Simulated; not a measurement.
The parent structure is SnO (space group P4/nmm, No. 129; layered, stacked along the Cartesian z axis).

```
CELL_PARAMETERS angstrom
      3.83709     0.00000     0.00000
      0.00000     3.83709     0.00000
      0.00000     0.00000     4.75881
ATOMIC_POSITIONS crystal
  Sn 0.50000 0.00000 0.75657
  Sn 0.00000 0.50000 0.24343
  O  0.50000 0.50000 0.00000
  O  0.00000 0.00000 0.00000
```

Cartesian axes are those of the cell as printed.

Method: PBE-D3(BJ), scalar-relativistic without spin-orbit coupling.

Strains are applied to the cell and any free atomic positions relax.

One change was made to it. Results:

The pressure (mean of the normal stresses, compression positive) goes from zero to -0.4 GPa; the energy stays essentially unchanged; the shortest interatomic distance hardly moves (2.241 Å against 2.242 Å).

**Question.** Which of these changes matches the shifts?
(A) uniaxial strain ε_xx = +3.00 %
(B) uniaxial strain ε_xx = +1.80 %
(C) uniaxial strain ε_xx = +0.60 %
(D) uniaxial strain ε_xx = +2.40 %

**Answer.** C, uniaxial strain ε_xx = +0.60 %. For comparison, the energy relative to the base in the other runs: uniaxial strain ε_xx = +2.40 % gives +2.8 meV/atom; uniaxial strain ε_xx = +3.00 % gives +4.4 meV/atom; uniaxial strain ε_xx = +1.80 % gives +1.6 meV/atom.

Whether these cells are dynamically stable was not tested. All final runs are without spin polarisation. Gaps under 0.05 eV, about the width of the smearing, are given as zero.
